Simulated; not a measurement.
Given:

End structure of Cu on a Co site (surface) in a 3x3 cell of the 1x1 (0001) surface of hcp Co, ferromagnetic:

```yaml
crystal:
  lattice:
    - [7.47875, 0.00000, 0.00000]
    - [-3.73938, 6.47679, 0.00000]
    - [0.00000, 0.00000, 25.50000]
  atoms:
    - { symbol: Co, position: [0.22222, 0.11111, 0.38286] }
    - { symbol: Co, position: [0.22222, 0.44444, 0.38286] }
    - { symbol: Co, position: [0.22222, 0.77778, 0.38286] }
    - { symbol: Co, position: [0.55556, 0.11111, 0.38286] }
    - { symbol: Co, position: [0.55556, 0.44444, 0.38286] }
    - { symbol: Co, position: [0.55556, 0.77778, 0.38286] }
    - { symbol: Co, position: [0.88889, 0.11111, 0.38286] }
    - { symbol: Co, position: [0.88889, 0.44444, 0.38286] }
    - { symbol: Co, position: [0.88889, 0.77778, 0.38286] }
    - { symbol: Co, position: [0.11111, 0.22222, 0.45895] }
    - { symbol: Co, position: [0.11158, 0.55564, 0.45974] }
    - { symbol: Co, position: [0.11158, 0.88927, 0.45974] }
    - { symbol: Co, position: [0.44406, 0.22175, 0.45974] }
    - { symbol: Co, position: [0.44406, 0.55564, 0.45974] }
    - { symbol: Co, position: [0.44444, 0.88889, 0.45920] }
    - { symbol: Co, position: [0.77769, 0.22175, 0.45974] }
    - { symbol: Co, position: [0.77778, 0.55556, 0.45910] }
    - { symbol: Co, position: [0.77769, 0.88927, 0.45974] }
    - { symbol: Co, position: [0.22170, 0.11163, 0.54070] }
    - { symbol: Co, position: [0.22170, 0.44340, 0.54070] }
    - { symbol: Co, position: [0.22235, 0.77784, 0.54030] }
    - { symbol: Co, position: [0.55549, 0.11098, 0.54030] }
    - { symbol: Co, position: [0.55610, 0.44472, 0.54007] }
    - { symbol: Co, position: [0.55549, 0.77784, 0.54030] }
    - { symbol: Co, position: [0.88994, 0.11163, 0.54070] }
    - { symbol: Co, position: [0.88862, 0.44472, 0.54007] }
    - { symbol: Co, position: [0.88862, 0.77723, 0.54007] }
    - { symbol: Cu, position: [0.11111, 0.22222, 0.62388] }
    - { symbol: Co, position: [0.11147, 0.55677, 0.61681] }
    - { symbol: Co, position: [0.11147, 0.88803, 0.61681] }
    - { symbol: Co, position: [0.44530, 0.22186, 0.61681] }
    - { symbol: Co, position: [0.44530, 0.55677, 0.61681] }
    - { symbol: Co, position: [0.44444, 0.88889, 0.61699] }
    - { symbol: Co, position: [0.77656, 0.22186, 0.61681] }
    - { symbol: Co, position: [0.77778, 0.55556, 0.61612] }
    - { symbol: Co, position: [0.77656, 0.88803, 0.61681] }
```

Slab: 36 atoms, 6.0 Å thick at the start (thin: gaps and levels are the slab's own); k 5x5x1, smearing 0.1 eV, dipole-corrected; 9 atoms held, the rest relaxed; symmetry of the start imposed; spin-polarised, no spin-orbit, no U.

Q: What formation energy against hcp Co, ferromagnetic, fcc Cu does PBE give?

A: 0.14 eV

Q: Give the work function of the top face at the level PBE.

A: 4.94 eV

Q: What change of the work function does PBE give?

A: -0.031 eV

Q: What change of the step from the bottom to the top vacuum level, against the clean slab does PBE give?

A: -0.029 eV
